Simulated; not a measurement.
Base system: an 8-atom supercell of CdO in the rock salt structure (space group Fm-3m, No. 225; a = 4.768 Å) at its relaxed geometry.

All numbers come from PBE (plane waves to 420 eV, PAW, scalar-relativistic without spin-orbit coupling), earlier PAW set.

One neutral defect a cell, atoms relaxed at fixed cell.

One change was made to it. Results:

```tsv
quantity	base	after
largest displacement of a host atom from its site in the perfect cell	–	0.64 Å
pressure	0.0 GPa	-3.0 GPa
```

Question: Which of these changes matches the shifts?
(A) Cd on a O site (antisite), symmetric start
(B) O on a Cd site (antisite)
(C) Li interstitial (started 1.86 Å from the nearest host atom), symmetric start
(D) Si on a Cd site
(E) Li interstitial (started 2.06 Å from the nearest host atom)

Answer: B, O on a Cd site (antisite). For comparison, the pressure in the other runs: Cd on a O site (antisite), symmetric start gives 35.2 GPa; Li interstitial (started 1.86 Å from the nearest host atom), symmetric start gives 12.4 GPa; Li interstitial (started 2.06 Å from the nearest host atom) gives 12.4 GPa; Si on a Cd site gives 1.3 GPa.

In so small a cell the defect repeats every few ångströms: this is an ordered compound, not a dilute defect. A case with no gap was solved on a k-mesh chosen for an insulator, which is coarse for it. Defects with a symmetric start kept the site's symmetry and may sit on a saddle; the others started slightly shaken. The final runs are not spin-polarised.

The program is a quantum-chemistry and plane-wave code.
